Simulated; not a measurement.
Density of states of LaN (Fm-3m, 2 atoms in the cell).

```yaml
crystal:
  lattice:
    - [0.00000, 2.65030, 2.65030]
    - [2.65030, 0.00000, 2.65030]
    - [2.65030, 2.65030, 0.00000]
  atoms:
    - { symbol: La, position: [0.00000, 0.00000, 0.00000] }
    - { symbol: N, position: [0.50000, 0.50000, 0.50000] }
```

Method of the run: LDA (PW92), default PAW files made with PBE (plane waves).

SCF settings: kpoints.mp_grid.grid = 11 11 11; hamiltonian.xc = lda; hamiltonian.pseudopotentials = {kind: paw} (the program's default PAW files); scf.occupations.method = methfessel_paxton; scf.occupations.width = 0.1 eV. Keys of the DOS step: output.dos.nscf_kmesh.grid = 11 11 11.

The starting cell comes from a database of computed structures (which also holds hypothetical and non-ambient phases and stackings), without a prior relaxation at this level.

Total DOS (both spins), as means of the tabulated values in each energy bin; the zero is the program's Fermi level or highest filled level, and the curve is cut to this window:

```
E (eV) | states/eV/cell
    -7.88 |  0.00
    -7.62 |  0.00
    -7.38 |  0.00
    -7.12 |  0.00
    -6.88 |  0.00
    -6.62 |  0.00
    -6.38 |  0.00
    -6.12 |  0.00
    -5.88 |  0.00
    -5.62 |  0.00
    -5.38 |  0.00
    -5.12 |  0.00
    -4.88 |  0.00
    -4.62 |  0.00
    -4.38 |  0.00
    -4.12 |  0.00
    -3.88 |  0.00
    -3.62 |  0.00
    -3.38 |  0.00
    -3.12 |  0.01
    -2.88 | ## 0.26
    -2.62 | ##### 0.63
    -2.38 | ########### 1.44
    -2.12 | ############# 1.73
    -1.88 | ##################### 2.79
    -1.62 | ##################### 2.86
    -1.38 | #################### 2.62
    -1.12 | ################### 2.58
    -0.88 | ######################### 3.29
    -0.62 | ############################## 4.00
    -0.38 | ########### 1.41
    -0.12 | ### 0.37
     0.12 |  0.04
     0.38 | # 0.15
     0.62 | ## 0.25
     0.88 | ### 0.36
```

Around zero the curve holds about 0.1 states/eV/cell.

Keys are those of the program.
